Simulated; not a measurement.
A structure of hcp Ti (0 0 1) on silicon (1 1 1), Sb on 2 of 4 substrate sites at each interface (film strained to the substrate, faces as cut) off equilibrium:

```yaml
crystal:
  lattice:
    - [7.73575, 0.00000, -0.00418]
    - [3.86787, 6.69935, 0.00093]
    - [-0.65973, 1.12895, 26.07908]
  atoms:
    - { symbol: Sb, position: [0.28368, 0.16546, 0.03564] }
    - { symbol: Sb, position: [0.76708, 0.14184, 0.03524] }
    - { symbol: Si, position: [0.30063, 0.63475, 0.02827] }
    - { symbol: Si, position: [0.66474, 0.58304, 0.02898] }
    - { symbol: Si, position: [0.27041, 0.10557, 0.13291] }
    - { symbol: Si, position: [0.77019, 0.10337, 0.13358] }
    - { symbol: Si, position: [0.26991, 0.60855, 0.12002] }
    - { symbol: Si, position: [0.75744, 0.60157, 0.11802] }
    - { symbol: Si, position: [0.94138, 0.75733, 0.15197] }
    - { symbol: Si, position: [0.44219, 0.76209, 0.15629] }
    - { symbol: Si, position: [0.93789, 0.27323, 0.15824] }
    - { symbol: Si, position: [0.43728, 0.27516, 0.15834] }
    - { symbol: Si, position: [0.95626, 0.74920, 0.24602] }
    - { symbol: Si, position: [0.45662, 0.75019, 0.24744] }
    - { symbol: Si, position: [0.95565, 0.25328, 0.24857] }
    - { symbol: Si, position: [0.45511, 0.25351, 0.24850] }
    - { symbol: Si, position: [0.62778, 0.41377, 0.27832] }
    - { symbol: Si, position: [0.12754, 0.41400, 0.27852] }
    - { symbol: Si, position: [0.62843, 0.91244, 0.27761] }
    - { symbol: Si, position: [0.12759, 0.91215, 0.27755] }
    - { symbol: Si, position: [0.64369, 0.39707, 0.36858] }
    - { symbol: Si, position: [0.14407, 0.39641, 0.36913] }
    - { symbol: Si, position: [0.64330, 0.89722, 0.36897] }
    - { symbol: Si, position: [0.14401, 0.89707, 0.36893] }
    - { symbol: Si, position: [0.31540, 0.05892, 0.40012] }
    - { symbol: Si, position: [0.81481, 0.06014, 0.39900] }
    - { symbol: Si, position: [0.31701, 0.55719, 0.39885] }
    - { symbol: Si, position: [0.81537, 0.55733, 0.39886] }
    - { symbol: Si, position: [0.32906, 0.04661, 0.49228] }
    - { symbol: Si, position: [0.82741, 0.05109, 0.48993] }
    - { symbol: Si, position: [0.33790, 0.53686, 0.48937] }
    - { symbol: Si, position: [0.82981, 0.53755, 0.48944] }
    - { symbol: Si, position: [0.00144, 0.70617, 0.51113] }
    - { symbol: Si, position: [0.50190, 0.70560, 0.51889] }
    - { symbol: Si, position: [0.00184, 0.20466, 0.52514] }
    - { symbol: Si, position: [0.50510, 0.20297, 0.52517] }
    - { symbol: Sb, position: [0.01680, 0.70589, 0.60933] }
    - { symbol: Sb, position: [0.52313, 0.68841, 0.62059] }
    - { symbol: Si, position: [0.00527, 0.19068, 0.61665] }
    - { symbol: Si, position: [0.53111, 0.18278, 0.61656] }
    - { symbol: Ti, position: [0.11042, 0.89548, 0.68567] }
    - { symbol: Ti, position: [0.72896, 0.89781, 0.68441] }
    - { symbol: Ti, position: [0.93881, 0.47851, 0.67845] }
    - { symbol: Ti, position: [0.52282, 0.67926, 0.72203] }
    - { symbol: Ti, position: [0.73993, 0.26276, 0.68355] }
    - { symbol: Ti, position: [0.33430, 0.45885, 0.67840] }
    - { symbol: Ti, position: [0.31280, 0.09524, 0.67536] }
    - { symbol: Ti, position: [0.88855, 0.99453, 0.77866] }
    - { symbol: Ti, position: [0.46567, 0.13667, 0.76629] }
    - { symbol: Ti, position: [0.77761, 0.69480, 0.78123] }
    - { symbol: Ti, position: [0.29335, 0.89220, 0.78797] }
    - { symbol: Ti, position: [0.61331, 0.39501, 0.78483] }
    - { symbol: Ti, position: [0.17020, 0.58332, 0.76925] }
    - { symbol: Ti, position: [0.03154, 0.27564, 0.76865] }
    - { symbol: Ti, position: [0.15366, 0.75852, 0.87240] }
    - { symbol: Ti, position: [0.71036, 0.92721, 0.86339] }
    - { symbol: Ti, position: [0.99025, 0.48261, 0.86504] }
    - { symbol: Ti, position: [0.56211, 0.65438, 0.86526] }
    - { symbol: Ti, position: [0.84267, 0.19800, 0.87733] }
    - { symbol: Ti, position: [0.40925, 0.34535, 0.86092] }
    - { symbol: Ti, position: [0.26003, 0.08370, 0.88130] }
    - { symbol: Ti, position: [0.99532, 0.88219, 0.96249] }
    - { symbol: Ti, position: [0.55200, 0.09638, 0.95386] }
    - { symbol: Ti, position: [0.77258, 0.68506, 0.94867] }
    - { symbol: Ti, position: [0.36090, 0.86388, 0.96847] }
    - { symbol: Ti, position: [0.54688, 0.45550, 0.95225] }
    - { symbol: Ti, position: [0.19114, 0.46908, 0.95713] }
    - { symbol: Ti, position: [0.96161, 0.27703, 0.96947] }
```

Level of theory: PBE (plane waves to 420 eV, PAW). Scalar-relativistic, without spin–orbit coupling; the runs are not spin-polarised. Its k-point mesh 4×4×1, Fermi–Dirac width 0.05 eV.

Q: What forces act on the atoms (eV/Å, in the order given), and what is the pressure?

A: 
```csv
atom,Fx,Fy,Fz
Sb1,-0.317,-0.121,0.146
Sb2,0.023,0.023,-0.020
Si3,-0.210,0.112,0.770
Si4,-0.052,0.177,0.568
Si5,0.272,0.056,-0.240
Si6,-0.026,0.103,-0.193
Si7,0.146,-0.125,-0.038
Si8,-0.044,-0.030,0.216
Si9,-0.104,-0.182,-0.031
Si10,-0.081,-0.062,0.021
Si11,-0.072,0.118,-0.139
Si12,-0.082,0.153,0.059
Si13,-0.059,-0.040,-0.256
Si14,0.014,0.039,-0.054
Si15,0.011,0.006,0.074
Si16,0.098,0.046,0.072
Si17,-0.036,-0.007,0.056
Si18,0.019,-0.020,0.032
Si19,-0.023,0.013,-0.054
Si20,0.027,-0.006,-0.112
Si21,0.028,-0.014,-0.111
Si22,-0.011,0.031,0.069
Si23,0.048,-0.006,0.023
Si24,-0.065,-0.005,0.028
Si25,0.005,-0.048,0.065
Si26,-0.004,0.048,0.042
Si27,0.083,0.020,-0.069
Si28,-0.071,0.028,-0.038
Si29,-0.005,0.176,-0.008
Si30,-0.034,0.022,-0.126
Si31,-0.092,-0.134,0.136
Si32,0.071,-0.092,0.098
Si33,0.023,0.214,0.340
Si34,0.025,0.087,0.162
Si35,-0.028,-0.140,0.017
Si36,0.054,-0.106,-0.040
Sb37,-0.106,-0.197,-0.252
Sb38,-0.068,-0.034,0.298
Si39,0.127,0.113,-0.707
Si40,-0.092,0.174,-0.658
Ti41,-0.301,-0.256,0.223
Ti42,0.275,0.426,0.227
Ti43,0.599,0.185,0.200
Ti44,-0.064,-0.075,-1.448
Ti45,0.352,-0.233,0.366
Ti46,-0.119,-0.574,0.088
Ti47,-0.457,0.417,0.467
Ti48,-0.047,0.114,0.126
Ti49,0.046,-0.281,0.078
Ti50,0.034,0.393,-0.347
Ti51,-0.415,0.106,0.325
Ti52,-0.034,-0.306,0.251
Ti53,0.342,0.089,0.153
Ti54,-0.087,0.120,0.293
Ti55,-0.165,-0.212,-0.276
Ti56,-0.039,0.187,0.027
Ti57,0.259,0.013,0.199
Ti58,-0.076,0.156,-0.067
Ti59,0.318,-0.093,-0.190
Ti60,-0.108,-0.091,0.075
Ti61,-0.158,-0.156,-0.369
Ti62,0.280,0.785,0.136
Ti63,-0.532,0.115,0.206
Ti64,0.328,0.065,-0.134
Ti65,-0.364,0.051,-0.142
Ti66,-0.229,-0.665,-0.071
Ti67,0.344,-0.126,-0.264
Ti68,0.625,-0.547,-0.277
```

Pressure: -0.01 GPa.
